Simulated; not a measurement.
Start from InN in the zinc blende structure (space group F-43m, No. 216; a = 4.987 Å).

Structures relaxed with PBEsol (plane waves to 420 eV, PAW, without spin-orbit coupling).

Base:

Simulated powder pattern, Cu Kα, λ = 1.54184 Å (kinematic, ideal powder, no thermal factors, no anomalous dispersion; the 14 strongest lines at most, above 2 %, up to 2θ = 90°):

```tsv
2θ (°)	I/Imax (%)	hkl
31.06	100	(111)
36.02	39	(200)
51.86	41	(220)
61.69	40	(311)
64.76	9.4	(222)
76.40	6.1	(400)
84.73	16	(331)
87.48	13	(420)
```

One thing is altered: full substitution In → Ga, then cell and atoms are relaxed.

### Question
How do the reflections move or split?

### Answer

Simulated powder pattern, Cu Kα, λ = 1.54184 Å (kinematic, ideal powder, no thermal factors, no anomalous dispersion; the 14 strongest lines at most, above 2 %, up to 2θ = 90°):

| 2θ (°) | d (Å) | I/Imax (%) | hkl |
|---|---|---|---|
| 34.54 | 2.597 | 100 | (111) |
| 40.09 | 2.249 | 33 | (200) |
| 57.99 | 1.590 | 41 | (220) |
| 69.28 | 1.356 | 37 | (311) |
| 72.84 | 1.298 | 7.7 | (222) |
| 86.56 | 1.125 | 6.1 | (400) |

The indices refer to each structure's own conventional cell; one index is shown for lines that coincide.

Whether these cells are dynamically stable was not tested. The final runs are not spin-polarised. This is not the structure that GaN has at room temperature and ambient pressure. This is not the structure that InN has at room temperature and ambient pressure.

The program is a first-principles code.
